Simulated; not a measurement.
Consider PbF₂ in the fluorite structure (space group Fm-3m, No. 225; a = 5.9213 Å).

One thing is altered: a fraction x = 0.5 of the Pb sites is given to Ge, ordered in a cell of 6 atoms (starting symmetry P4/mmm) and fully relaxed.

The other end (x = 1) is GeF2 in the fluorite structure (space group Fm-3m, No. 225; a hypothetical phase, not in the database extracts checked): 13.69 Å³/atom, gap 4.22 eV; this end may not be an ambient phase.

Levels (PAW): r2SCAN (500 eV, without spin-orbit coupling); HSE06 (420 eV, spin-orbit coupling left out).

The geometry is relaxed with r2SCAN.

| Quantity | Result |
|---|---|
| r2SCAN band gap | 4.16 eV |

Question: What does HSE06 give at this geometry for the band gap?

Answer: The band gap grows by 0.91 eV to 5.07 eV.

Single points use the geometry relaxed with r2SCAN. HSE06 gaps are upper bounds (no full band path). These are small ordered cells, not random alloys; other orderings at the same x differ. With Pb present, leaving out spin-orbit coupling can change the band edges. Stability against distortions was not tested.
